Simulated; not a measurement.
Response to strain in CsPbBr3

Consider CsPbBr₃ in the cubic perovskite structure (space group Pm-3m, No. 221; a = 5.872 Å).

Strains are applied to the cell and any free atomic positions relax.

Level of theory: Kohn–Sham DFT with the PBEsol functional, run with PAW and 420 eV plane waves, no spin-orbit coupling.

Notes on the quantities. energy relative to the base: free energy F.

```csv
isotropic strain (%),energy relative to the base (meV/atom)
0,0.0
0.6,?
1.2,3.4
1.8,7.4
2.4,12.9
3,19.7
```

Problem. Fit ΔE = Aε² + Bε³ (ε in %) to the rows shown and predict the withheld row.

Solution. Least squares on the printed values gives A = 2.44 and B = -0.085 meV/atom (largest residual 0.0 meV/atom); this predicts 0.9 meV/atom, and the run gives 0.9 meV/atom, in agreement.

No phonon test of stability was made. Many cubic perovskites are stable only at high temperature; tilts and polar distortions were not tested. This is not the structure that CsPbBr3 has at room temperature and ambient pressure.
